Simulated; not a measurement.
## Al on the 1x1 (100) surface of rock-salt MgO (cut with top plane Mg + O), one in a 2x2 cell, started at the site 'bridge Mg-O (span 2.1 Å)'

Computed with PBE (plane waves to 420 eV, PAW).

Set-up: 33 atoms, 6.4 Å thick at the start under the adsorbate (thin: gaps and levels are the slab's own); mesh 3x3x1; 0.01 eV smearing; dipole correction on; 16 atoms held, the rest relaxed; start symmetry kept, larger cells not searched; spin-polarised, ending with about 1.0 μB a cell, as for one unpaired electron; orders that need a larger cell were not tried, no spin-orbit, no U, no dispersion correction. The slab shows no gap over 0.04 eV on its mesh. At the end it sits on top of an O atom, with four Mg atoms almost equally far away, at 3.03 to 3.08 Å. In PBE it is, or lies within 0.03 eV of, the lowest of the starts that converged.

adsorption energy against an atom of fcc Al: 2.34 eV
work function of the top face: 3.63 eV
change of the step from the bottom to the top vacuum level, against the clean slab: 1.94 eV
energy released by relaxation: 0.65 eV
height of the binding atom over the mean of the host atoms within 0.3 Å of the top one: 2.121 Å
nearest host atoms of the binding atom: O at 1.95 Å, Mg at 3.03 Å, Mg at 3.03 Å
largest move of a host atom: 0.16 Å
note: in the relaxation the adsorbate left its starting site by 1.1 Å
cost: roughly 7 core-minutes

A negative adsorption energy means that the adsorbate is more stable on the surface than in its reference.
